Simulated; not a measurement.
# CdTe under a change: x(Hg) = 0.5, 8 atoms, Cm

Start from CdTe in the zinc blende structure (space group F-43m, No. 216; a = 6.5576 Å).

The other end (x = 1) is HgTe in the zinc blende structure (space group F-43m, No. 216): 35.49 Å³/atom, gap zero.

Modification: Hg replaces 50.0 % of the Cd, ordered in a cell of 8 atoms (starting symmetry Cm) and fully relaxed.

The values are results of DFT with r2SCAN, PAW potentials and a 500 eV plane-wave cutoff, no SOC, not measurements. k-mesh 8×8×4 (Γ-centred); smearing 0.05 eV (Fermi–Dirac), for the changed cell.

```tsv
quantity	base	changed	shift
volume per atom	35.25 Å³	35.37 Å³	+0.12 Å³
density	5.65 g/cm³	6.67 g/cm³	+1.02 g/cm³
shortest interatomic distance	2.840 Å	2.838 Å	-0.002 Å
band gap	1.17 eV	0.29 eV	-0.872 eV
gap character (in this cell's own zone, which can be folded)	direct at Γ	direct at Γ	–
valence-band top at Γ (three highest levels, from the VBM)	0.00, 0.00, 0.00 eV	0.00, 0.00, -0.01 eV	–
mixing energy (to 0.01 eV only: unlike meshes or grids)	–	0.00 eV/atom	–
mean first-shell distances	–	Cd–Te 2.839 Å (end compound 2.840 Å), Hg–Te 2.846 Å (end compound 2.846 Å)	–
```

These are small ordered cells, not random alloys; other orderings at the same x differ. Spin-orbit coupling, missing from the scalar runs, can matter with Hg and Te. Stability against distortions was not tested. All final runs are without spin polarisation. The zero or small gap of CdHgTe2 and HgTe can change with the level of theory. Labels are those of the standard path for the cell's own space group.
